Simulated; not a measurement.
## The (001) surface of tetragonal HfO2 (a metastable polymorph) in its 1x1 cell (cut with top plane O, bottom plane O), outermost plane spacing 1.02 Å in the ideal cut

Calculation: r2SCAN, at the PBE geometry (plane waves to 500 eV, PAW).

Slab: 15 atoms, Hf5O10, 12.6 Å thick at the start; k 7x7x1, smearing 0.025 eV, dipole-corrected; single point; on the structure that PBE left under its start's symmetry; no spin, no spin-orbit, no U.

The surface energy (mean of both faces) is 90 meV/Å² and the ionisation potential (bulk valence edge below the top vacuum level) is 8.04 eV. The electron affinity (the ionisation potential less the bulk band gap) is 2.83 eV. The cost is very roughly 2.3 core-minutes.
